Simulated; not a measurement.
Base system: MgS in the rock salt structure (space group Fm-3m, No. 225; a = 5.129 Å). Axes: x, y, z lie along the cube axes.

Structures relaxed with the program, LDA, PAW, cutoff 420 eV, no spin-orbit coupling.

Base:

Simulated powder pattern, Cu Kα, λ = 1.54184 Å (kinematic, ideal powder, no thermal factors, no anomalous dispersion; the 8 strongest lines at most, above 2 %, up to 2θ = 90°):

```tsv
2θ (°)	I/Imax (%)	hkl
30.18	3.6	(111)
34.99	100	(200)
50.32	65	(220)
62.75	21	(222)
73.91	9.7	(400)
84.47	27	(420)
```

Perturbation: biaxial strain +0.83 %, plane normal [111], relaxed out of plane (Cartesian); in-plane vectors clamped, the third vector and the atoms free.

After the change:

Simulated powder pattern, Cu Kα, λ = 1.54184 Å (kinematic, ideal powder, no thermal factors, no anomalous dispersion; the 8 strongest lines at most, above 2 %, up to 2θ = 90°):

```tsv
2θ (°)	I/Imax (%)	hkl
34.85	100	(200)
49.87	33	(2 0 -2)
50.34	32	(220)
62.28	16	(2 2 -2)
63.09	5.2	(222)
73.58	9.8	(400)
83.70	14	(4 0 -2)
84.43	14	(420)
```

The indices refer to the base's conventional cell; one index is shown for lines that coincide. The space group is now R-3m (No. 166).

Whether these cells are dynamically stable was not tested.
